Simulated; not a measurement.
Consider GaN in the rock salt structure (space group Fm-3m, No. 225; a = 4.219 Å).

Modification: cell and atoms relaxed at a pressure of 3 GPa.

Levels (PAW): PBEsol (420 eV, spin-orbit coupling left out); HSE06 (420 eV, spin-orbit coupling left out); PBEsol+SOC (420 eV, spin-orbit coupling included); HSE06+SOC (420 eV, spin-orbit coupling included).

One geometry, relaxed with PBEsol, under each level:

Notes on the quantities. electron mass: principal values.

| level | band gap | lowest conduction level above the VBM at special points | electron mass | pressure |
|---|---|---|---|---|
| PBEsol | 0.62 eV | X 0.62 eV; Γ 2.41 eV; K 3.21 eV | 0.18, 0.18, 0.47 mₑ (at X) | 3.00 GPa |
| HSE06 | ___ | ___ | – | – |
| PBEsol+SOC | 0.62 eV | X 0.62 eV; Γ 2.41 eV; K 3.21 eV; U 3.21 eV | 0.18, 0.18, 0.47 mₑ (at X) | 2.98 GPa |
| HSE06+SOC | ___ | ___ | – | – |

Question: Give the withheld HSE06 and HSE06+SOC results.

Answer: 
- HSE06, band gap: 1.98 eV
- HSE06, lowest conduction level above the VBM at special points: X 1.98 eV; Γ 3.75 eV; K 4.63 eV
- HSE06+SOC, band gap: 1.98 eV
- HSE06+SOC, lowest conduction level above the VBM at special points: X 1.98 eV; Γ 3.75 eV; K 4.63 eV

Single points use the geometry relaxed with PBEsol. The hybrid gap comes from the SCF mesh plus the semilocal run's edge points and a few special points and is an upper bound. The spin-orbit shifts are approximate. Load acts through the strain it causes; cell and atoms are relaxed under it. Effective masses come from finite differences of ±0.01 Å⁻¹. No symmetry-breaking start was tried, so stability is untested. This is not the structure that GaN has at room temperature and ambient pressure.
